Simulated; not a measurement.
Worked example: self-consistent single point of LaB6 (Pm-3m, 7 atoms in the cell) in the unnamed code.

Computed with PBEsol, PAW files made with PBE (plane waves; the unnamed code).

```
LaB6
1.0
    4.16216     0.00000     0.00000
    0.00000     4.16216     0.00000
    0.00000     0.00000     4.16216
La B
1 6
Direct
  0.00000   0.00000   0.00000
  0.80012   0.50000   0.50000
  0.19988   0.50000   0.50000
  0.50000   0.80012   0.50000
  0.50000   0.19988   0.50000
  0.50000   0.50000   0.80012
  0.50000   0.50000   0.19988
```

Reference input (self-consistent single point, DFT, PBE, plane waves, PAW files): basis.ecutwfc = 420 eV; kpoints.mp_grid.grid = 11 11 11; hamiltonian.xc = pbe; hamiltonian.pseudopotentials = {kind: paw} (an earlier, softer set of the program's PAW files); scf.occupations.method = fermi_dirac; scf.occupations.width = 0.05 eV. This run's input differs from it in these lines:

Unnamed-code input:
```diff
@@ -19,3 +19,3 @@
 hamiltonian:
-  xc: pbe
+  xc: pbesol
   pseudopotentials: { paw: { folder: ./paw }, kind: paw }
```

The program printed (abridged):

```
SCF iter   1: F=—  HF=-7083.493912 eV  |F-HF|=—  |Δ(HF+E_count)|=         —  Δρ=6.84e-2  dr2=6.72e0  ethr=3.10e-3  ⟨swp⟩=5.7  Hψ=6208  notcnv=0  defer=1
all-band conjugate gradients solve this SCF's bands
preconditioner: auto → Kerker (q_TF=auto, 2.344 Å⁻¹)
SCF iter   2: F=—  HF=-7082.163667 eV  |F-HF|=—  |Δ(HF+E_count)|=    1.33e0  Δρ=3.88e-2  dr2=2.37e0  ethr=3.10e-3  ⟨swp⟩=3.0  Hψ=2690  notcnv=0  defer=67
   [... lines left out ...]
SCF iter   5: F=—  HF=-7081.420876 eV  |F-HF|=—  |Δ(HF+E_count)|=   2.23e-3  Δρ=8.42e-4  dr2=8.46e-4  ethr=3.23e-5  ⟨swp⟩=3.2  Hψ=2212  notcnv=0  defer=63
SCF iter   6: F=—  HF=-7081.420773 eV  |F-HF|=—  |Δ(HF+E_count)|=   1.03e-4  Δρ=9.89e-5  dr2=7.61e-6  ethr=2.92e-6  ⟨swp⟩=3.0  Hψ=2303  notcnv=0  defer=63
SCF iter   7: F=—  HF=-7081.420752 eV  |F-HF|=—  |Δ(HF+E_count)|=   2.06e-5  Δρ=2.28e-5  dr2=7.02e-7  ethr=2.62e-8  ⟨swp⟩=2.0  Hψ=1998  notcnv=0  defer=63
SCF iter   8: F=-7081.420752 eV  HF=-7081.420752 eV  |F-HF|=9.05e-9  |Δ(HF+E_count)|=   9.52e-8  Δρ=3.44e-6  dr2=1.63e-8  ethr=3.45e-10  ⟨swp⟩=11.7  Hψ=6907  notcnv=0
SCF 1 converged in 8 iterations: F = -7081.420752 eV  dr2 = 1.63e-8
Free energy (F): -7081.420752 eV
Internal energy: -7081.415060 eV  (E = F + TS)
E sigma→0 (E₀):  -7081.417906 eV
Entropy (-TS):   -0.005692 eV (-0.813 meV/atom)
Fermi energy:    11.919276 eV
--- Forces (eV/Å), atoms counted from 1 ---
  atom   1  La    -0.00000000     0.00000000     0.00000000
  atom   2  B     -0.01837013    -0.00000000     0.00000000
  atom   3  B      0.01837013     0.00000000     0.00000000
  atom   4  B      0.00000000    -0.01837013     0.00000000
  atom   5  B     -0.00000000     0.01837013     0.00000000
  atom   6  B      0.00000000     0.00000000    -0.01837013
  atom   7  B     -0.00000000     0.00000000     0.01837013
--- Stress (GPa, compression-positive) ---
       -4.068318       0.000000       0.000000
        0.000000      -4.068318       0.000000
        0.000000       0.000000      -4.068318
  P = ⅓ Tr σ = -4.0683 GPa (-40.683 kbar)
  The stress holds the Pulay correction. Without it, at fixed plane waves, as pw.x and ABINIT print it: P = -4.2107 GPa
```

The run converged in 8 iterations. Against the reference run the pressure goes from -0.93 to -4.07 GPa and the largest force goes from 0.002 to 0.018 eV/Å.

The starting cell comes from a database of computed structures (which also holds hypothetical and non-ambient phases and stackings), without a prior relaxation at this level. Its lattice was rescaled by a random factor within 2.5 % of one. With a pressure of about -4 GPa the cell is away from its equilibrium volume at this level. The unnamed code's pressure includes its estimate of the finite-basis (Pulay) stress.
